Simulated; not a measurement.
A bare wurtzite CdSe nanowire along [0001], 12 atoms a period, stretched and compressed along its axis from its relaxed period of 6.900 Å, atoms relaxed at each length.

Calculation: PBE (plane waves to 420 eV, PAW). Mesh 1×1×6. No spin polarisation, so a magnetic state wasn't tested. It repeats along c; a and b span vacuum. An idealised model, cut from the bulk lattice. Only distortions within the start's symmetry and period were free. Values not marked SOC lack spin–orbit coupling. Buckling under compression is shut out by symmetry and the short period. Energies are free energies at a Fermi–Dirac width of 0.02 eV, from the unstrained cell.

```
strain (%)  energy (meV a period)  axial force (nN)  PBE gap (eV)
----------  ---------------------  ----------------  ------------
-3.0                          +31             -0.47          2.13
-1.5                           +8             -0.25          2.16
0.0                             0             +0.01          2.16
+1.5                           +9             +0.26          2.17
+3.0                          +35             +0.54          2.18
+6.0                         +141             +1.14          2.19
```

The slope of the force at zero strain is 17 nN.
